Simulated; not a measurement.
Start from HfO₂ in the fluorite structure (space group Fm-3m, No. 225; a = 5.0589 Å).

The other end (x = 1) is ZrO$_{2}$ in the fluorite structure (space group Fm-3m, No. 225): 10.98 Å³/atom, gap 3.89 eV; this end may not be an ambient phase.

Computed with r2SCAN (PAW; 500 eV plane waves; no spin-orbit coupling), earlier PAW set.

For the base:

| Item | Result |
|---|---|
| Band gap | 4.30 eV |
| Shortest interatomic distance | 2.191 Å |

Modification: Zr replaces 75.0 % of the Hf, ordered in a cell of 12 atoms (starting symmetry P4/mmm) and fully relaxed.

Tabulated Pauling electronegativity and covalent radius: Hf 1.30, 1.75 Å; Zr 1.33, 1.75 Å.

Starting cell:

```
HfZr3O8
1.0
    0.00000    -2.54078    -2.54078
    0.00000    -2.54078     2.54078
  -10.16311     0.00000     0.00000
Hf Zr O
1 3 8
Cartesian
  0.00000   0.00000   0.00000
 -7.62233  -2.54078   0.00000
 -5.08155  -2.54078   2.54078
 -2.54078  -2.54078   0.00000
 -8.89272  -1.27039  -1.27039
 -6.35194  -1.27039   1.27039
 -3.81117  -1.27039  -1.27039
 -1.27039  -1.27039   1.27039
 -6.35194  -1.27039  -1.27039
 -3.81117  -1.27039   1.27039
 -1.27039  -1.27039  -1.27039
 -8.89272  -1.27039   1.27039
```

Problem. Predict the new band gap.

Solution. The band gap falls by 0.43 eV (4.30 eV → 3.87 eV).

Problem. Predict the new gap character.

Solution. The gap character (in this cell's own zone, which can be folded) comes out as indirect, M → Γ.

Problem. Estimate the effect on the shortest interatomic distance.

Solution. The shortest interatomic distance increases by 0.004 Å to 2.195 Å.

Each cell is one ordered arrangement of few atoms, which overstates ordering effects compared with a random alloy. Spin-orbit coupling, missing from the scalar runs, can matter with Hf. Stability against distortions was not tested. This is not the structure that HfO2 has at room temperature and ambient pressure. This is not the structure that ZrO2 has at room temperature and ambient pressure. Labels are those of the standard path for the cell's own space group.
